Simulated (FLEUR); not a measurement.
Converging the basis cutoff: TiB₂ (P6mm, 3 atoms in the cell)

```xyz
3
Lattice="1.5074 -2.6109 0.0000 1.5074 2.6109 0.0000 0.0000 0.0000 3.2138" Properties=species:S:1:pos:R:3 pbc="T T T"
Ti     0.0000     0.0000     0.0500
B      1.5074     0.8703     1.6069
B      1.5074    -0.8703     1.6069
```

Method: FLEUR with PBE, all-electron FLAPW (FLEUR), scalar-relativistic valence.

Base settings: Kmax = 4 1/bohr; GmaxXC = 16 1/bohr; xcFunctional = pbe; jspins = 1; l_soc = F; mode = hist; fermiSmearingEnergy = 0.00367493 Htr; mesh (inpgen div1-3) = 5 5 4; inpgen gamma flag = true; Gmax = 16 1/bohr.

Moved along: Gmax, GmaxXC.

The second cell is the first with its lattice scaled by 0.98.

The mesh stays at the base's, so the ladder's end is converged at best in this setting alone.

Only quantities that move along the ladder and can be compared are tabulated.

Core times come from one kind of shared machine, to one figure; runs under 30 s give none.

The starting cell has typed, rounded lattice constants, without a prior relaxation at this level. Its lattice was rescaled by up to half a per cent. One atom was moved a little off its site on purpose. Spin polarisation is off. Values depend on the basis (sphere radii, cutoffs, local orbitals), which need not be converged.

| Kmax | free energy less the last step's (meV/atom) | energy of the compressed cell less the first (meV/atom) | largest difference of a force vector from the last step's (eV/Å) | core time / last (rough) |
|---|---|---|---|---|
| 2.37 1/bohr | 1504.24 | -23.13 | 0.835 | – |
| 2.53 1/bohr | 1080.15 | -46.64 | 0.727 | – |
| 2.68 1/bohr | 721.82 | 42.40 | 0.400 | – |
| 2.83 1/bohr | 490.08 | 14.04 | 0.190 | – |
| 2.97 1/bohr | 311.58 | 44.20 | 0.072 | – |
| 3.1 1/bohr | 221.66 | 39.68 | 0.038 | – |
| 3.35 1/bohr | 101.73 | 43.49 | 0.007 | – |
| 3.58 1/bohr | 45.97 | 44.90 | 0.001 | – |
| 4 1/bohr | 13.54 | 42.04 | 0.002 | 0.5 |
| 4.2 1/bohr | 7.64 | 41.82 | 0.001 | 0.5 |
| 4.38 1/bohr | 4.52 | 41.85 | 0.001 | 0.5 |
| 4.65 1/bohr | 2.02 | 42.06 | 0.001 | 0.5 |
| 4.9 1/bohr | 0.89 | 42.11 | 0.000 | 0.8 |
| 5.29 1/bohr | 0.00 | 42.17 | 0.000 | 1 |

Coarsest Kmax that holds the forces within 0.01 eV/Å of the last step, with all finer ones: 3.35 1/bohr; the step before is off by 0.038 eV/Å.

State of the energy of the compressed cell less the first at the end of the ladder: still drifting one way, by 0.11 meV/atom over the last two steps, so the last step is no safe reference.

Coarsest Kmax that holds the free energy within 5 meV/atom of the last step, with all finer ones: 4.38 1/bohr; the step before is off by 7.6 meV/atom.

Left out of this page: 1 run of the series failed or unconverged.
